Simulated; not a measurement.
Base system: HgSe in the zinc blende structure (space group F-43m, No. 216).

```
HgSe
1.0
    0.00000     3.03148     3.03148
    3.03148     0.00000     3.03148
    3.03148     3.03148     0.00000
Hg Se
1 1
Cartesian
  0.00000   0.00000   0.00000
  1.51574   1.51574   1.51574
```

Level of theory: plane-wave PAW DFT at the LDA level (unnamed code 420 eV), spin-orbit coupling left out.

Base values:

* **Pressure**: 0.0 GPa
* **Band gap**: zero

One thing is altered: every lattice vector is stretched by 3.00 %; the atoms relax in the strained cell.

### Question
How does this affect the energy relative to the base?

### Answer
The energy increases by 36 meV/atom.

### Question
What does the calculation give for the pressure after the change?

### Answer
The pressure goes from zero to -4.1 GPa.

### Question
What happens to the band gap?

### Answer
The band gap remains zero.

The mesh was chosen for an insulator and is coarse for the gapless case. With Hg present, leaving out spin-orbit coupling can change the band edges. No phonon test of stability was made. All final runs are without spin polarisation. Zinc blende HgSe is known as a zero-gap semimetal. Here the highest filled and lowest empty bands meet in a threefold degenerate level at Γ, which a uniform stretch doesn't split.
